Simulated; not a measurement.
The parent structure is Bi in the A7 type structure (space group R-3m, No. 166; a = 4.5216 Å, c = 12.0282 Å (hexagonal axes); layered).

Structures relaxed with the program, r2SCAN+rVV10, PAW, cutoff 500 eV, no spin-orbit coupling, earlier PAW set.

Base:

Simulated powder pattern, Cu Kα1, λ = 1.54056 Å (kinematic, ideal powder, no thermal factors, no anomalous dispersion; the 10 strongest lines at most, above 2 %, up to 2θ = 90°):

| 2θ (°) | I/Imax (%) | hkl |
|---|---|---|
| 27.15 | 100 | (012) |
| 37.69 | 38 | (104) |
| 39.84 | 39 | (110) |
| 44.15 | 7.0 | (015) |
| 48.88 | 21 | (202) |
| 56.00 | 12 | (024) |
| 61.80 | 15 | (116) |
| 64.82 | 18 | (122) |
| 70.91 | 13 | (214) |
| 72.33 | 7.1 | (300) |

It is then changed as follows: Co takes the place of Bi on all its sites, then cell and atoms are relaxed.

After the change:

Simulated powder pattern, Cu Kα1, λ = 1.54056 Å (kinematic, ideal powder, no thermal factors, no anomalous dispersion; the 10 strongest lines at most, above 2 %, up to 2θ = 90°):

```
2θ (°)  d (Å)  I/Imax (%)    hkl
------  -----  ----------  -----
44.80   2.021         100  (111)
52.21   1.750          46  (200)
76.97   1.238          26  (220)
```

The indices refer to each structure's own conventional cell; one index is shown for lines that coincide. The space group is now Fm-3m (No. 225).

The magnetic state is the one reached from the starting moments; the real material's order can differ, and small cells can't hold many antiferromagnetic ones. Stability against distortions was not tested. This is not the structure that Co has at room temperature and ambient pressure.
